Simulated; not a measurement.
```yaml
crystal:
  lattice:
    - [18.00000, 0.00000, 0.00000]
    - [0.00000, 18.00000, 0.00000]
    - [0.00000, 0.00000, 2.96944]
  atoms:
    - { symbol: Ta, position: [0.31667, 0.50000, 0.00000] }
    - { symbol: Ta, position: [0.40598, 0.40598, 0.50000] }
    - { symbol: Ta, position: [0.40598, 0.59402, 0.50000] }
    - { symbol: Ta, position: [0.50000, 0.31667, 0.00000] }
    - { symbol: Ta, position: [0.50000, 0.50000, 0.00000] }
    - { symbol: Ta, position: [0.50000, 0.68333, 0.00000] }
    - { symbol: Ta, position: [0.59402, 0.40598, 0.50000] }
    - { symbol: Ta, position: [0.59402, 0.59402, 0.50000] }
    - { symbol: Ta, position: [0.68333, 0.50000, 0.00000] }
```

Calculation: PBE (plane waves to 420 eV, PAW). Mesh 1×1×20. No spin polarisation, so a magnetic state wasn't tested. Periodic along z alone, with about 11 Å of vacuum beside it. A model structure. It keeps the symmetry and period of its start, so it need not be a minimum against all distortions. Values not marked SOC lack spin–orbit coupling.

Problem. Say what this body is, and give its properties.

Solution. Bare Ta wire along [100], 9 atoms a period. An idealised model, cut from the bulk lattice.
```
Quantity                                                                                                              Result
--------------------------------------------------------------------  ------------------------------------------------------
largest distance between nuclei across the axis                                                                       6.60 Å
energy over the bulk Ta                                                                                       +1425 meV/atom
PBE gap                                                                                                 none (under 0.01 eV)
crossings of the Fermi level between Γ and the zone edge (49 points)  10, each for both spins (ideal conductance 10 × 2e²/h)
work function (PBE)                                                                                                  4.10 eV
```
